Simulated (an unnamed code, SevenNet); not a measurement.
For Ni3Sn4 (C2/m, No. 12, 7 atoms in the cell; start mp-20174), the machine-learned potential SevenNet-0 (trained on PBE and PBE+U data) gives:

```
Property                             Result
---------------------------  --------------
equilibrium volume per atom   18.30 Å³/atom
enthalpy of formation        -0.262 eV/atom
```

Problem. What does PBEsol (PAW; the unnamed code) give for the same quantities?

Solution. 
- equilibrium volume per atom: 17.48 Å³/atom (shrinks by 4.5 %)
- formation enthalpy: -0.274 eV/atom (moves by -0.012 eV/atom)

Changes are worked out from the printed values.

Unless a cell is named, each level is at its own relaxed cell (SevenNet-0 18.30, PBEsol 17.48 Å³/atom).

Levels without +SOC leave out spin–orbit coupling, which shifts energies and cells of such heavy elements.

The crystal itself was run without spin with PBEsol; a magnetic state was not tried in these runs.

Caveats: the relaxation could not lower the start's symmetry, so the cell can be a saddle point above a distorted one (SevenNet-0, PBEsol). The unnamed code's density-functional and Hartree–Fock values are scalar-relativistic unless marked +SOC, with PAW data made under PBE.

A start named mp-… is a Materials Project structure, which need not be a measured phase.
